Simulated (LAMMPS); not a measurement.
MD of CdTe (zinc blende) at zero pressure over temperature, 216 atoms; each row names its start.

All values are model results, not measurements: classical MD, pair style bop, file CdTeSe.bop.table; code LAMMPS.

```
T (K), start                                                 state                  volume                  enthalpy  first peak of g(r), Cd-Te  coordination number of Cd by Te
-------------  ---------------------------------------------------  ----------------------  ------------------------  -------------------------  -------------------------------
100, crystal                   crystal; no diffusion seen in 15 ps  34.175 ± 0.002 Å³/atom  -2.1231 ± 0.0001 eV/atom        2.81 Å, height 24.3         4.00 (counted to 3.82 Å)
200, crystal                   crystal; no diffusion seen in 15 ps  34.262 ± 0.004 Å³/atom  -2.0972 ± 0.0001 eV/atom        2.81 Å, height 17.0         4.00 (counted to 3.86 Å)
300, crystal                   crystal; no diffusion seen in 15 ps  34.354 ± 0.004 Å³/atom  -2.0709 ± 0.0003 eV/atom        2.81 Å, height 14.1         4.00 (counted to 3.86 Å)
610, crystal                   crystal; no diffusion seen in 15 ps  34.652 ± 0.009 Å³/atom  -1.9891 ± 0.0006 eV/atom        2.82 Å, height 10.6         4.00 (counted to 4.02 Å)
810, crystal                   crystal; no diffusion seen in 15 ps    34.73 ± 0.01 Å³/atom  -1.9376 ± 0.0007 eV/atom         2.82 Å, height 9.3         4.00 (counted to 3.98 Å)
1010, crystal                  crystal; no diffusion seen in 15 ps    34.99 ± 0.02 Å³/atom  -1.8828 ± 0.0009 eV/atom         2.82 Å, height 8.3         4.00 (counted to 3.86 Å)
1220, crystal                  crystal; no diffusion seen in 15 ps    35.19 ± 0.01 Å³/atom  -1.8241 ± 0.0005 eV/atom         2.82 Å, height 7.6         4.00 (counted to 3.78 Å)
1420, crystal                  crystal; no diffusion seen in 15 ps    35.38 ± 0.02 Å³/atom    -1.764 ± 0.002 eV/atom         2.81 Å, height 7.2         4.00 (counted to 4.02 Å)
1620, crystal                  crystal; no diffusion seen in 15 ps    35.61 ± 0.01 Å³/atom    -1.705 ± 0.001 eV/atom         2.82 Å, height 6.8         4.00 (counted to 4.06 Å)
740, melt      slow or partial motion within 30 ps, no clear phase    33.41 ± 0.08 Å³/atom    -1.677 ± 0.002 eV/atom         2.87 Å, height 6.3         3.67 (counted to 3.50 Å)
940, melt                                                   liquid    32.98 ± 0.04 Å³/atom    -1.616 ± 0.006 eV/atom         2.90 Å, height 5.7         3.78 (counted to 3.58 Å)
1080, melt                                                  liquid      34.7 ± 0.2 Å³/atom    -1.542 ± 0.003 eV/atom         2.91 Å, height 4.9         3.61 (counted to 3.54 Å)
1220, melt                                                  liquid      34.7 ± 0.1 Å³/atom    -1.468 ± 0.003 eV/atom         2.90 Å, height 4.7         3.87 (counted to 3.74 Å)
1350, melt                                                  liquid      35.2 ± 0.1 Å³/atom    -1.410 ± 0.003 eV/atom         2.93 Å, height 4.2         3.61 (counted to 3.62 Å)
1490, melt                                                  liquid      36.7 ± 0.2 Å³/atom    -1.339 ± 0.004 eV/atom         2.94 Å, height 4.3         3.71 (counted to 3.78 Å)
```

Caution (rows 610, crystal; 810, crystal; 1010, crystal; 1220, crystal; 1420, crystal; 1620, crystal; 940, melt; 1080, melt; 1220, melt; 1350, melt; 1490, melt): a run this short can hold a crystal over, or a liquid under, the potential's own melting point, which these runs don't give.

Caution (rows 1420, crystal; 1620, crystal; 740, melt; 940, melt; 1490, melt): enthalpy drifts during the constant-pressure average, so volume and enthalpy are less settled than their statistical bars suggest.

Caution (rows 940, melt; 1080, melt; 1220, melt; 1350, melt; 1490, melt): the real compound melts congruently only under the pressure of its own vapour and loses its more volatile element when open.

From the crystal rows between 100 and 300 K, estimate the mean linear expansion coefficient and the heat capacity. The slope of ln V over three gives 8.7 × 10^-6 /K, and dH/dT = 3.0 kB/atom. Nuclei are classical here, so the heat capacity stays near 3 kB/atom, where a real crystal's falls off below its Debye temperature.

States go by the mean squared displacement: a species diffuses where it passes 1.5 Å², still rises and gives D over 1e-6 cm²/s; a crystal has left its structure where atoms lie 0.35 Å off their sites on average or a cubic box changes its shape by 3 %, or the axial ratios of another lie 8 % off the starting cell's, which the potential's own relaxation can also do.

Uncertainties are statistical and leave out the potential's own error.
